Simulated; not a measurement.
A structure of CdI2 on CdI2 (CdI2 octahedral (1T); facing atoms over hollows or bridges) off equilibrium:

```xyz
6
Lattice="4.2465 0.0000 0.0000 -2.1232 3.6776 0.0000 0.0000 0.0000 28.1800" Properties=species:S:1:pos:R:3 pbc="T T T"
I      2.1232     1.2259     9.0000
Cd     0.0000     0.0000    10.7200
I      0.0000     2.4517    12.4400
I      1.4155     2.4517    15.7400
Cd     1.4155     0.0000    17.4600
I     -0.7077     1.2259    19.1800
```

Method: PBE+D3(BJ) (plane waves to 420 eV, PAW). Spin–orbit coupling is left out. Its k-point mesh 9×9×1, Fermi–Dirac width 0.01 eV. A dipole correction is on.

**Question.** What forces act on the atoms (eV/Å, in the order given)?

**Answer.** 
```csv
atom,Fx,Fy,Fz
I1,-0.001,-0.006,-0.076
Cd2,0.020,-0.009,-0.010
I3,-0.209,0.016,-0.211
I4,0.209,0.016,0.211
Cd5,-0.020,-0.009,0.010
I6,0.001,-0.006,0.076
```
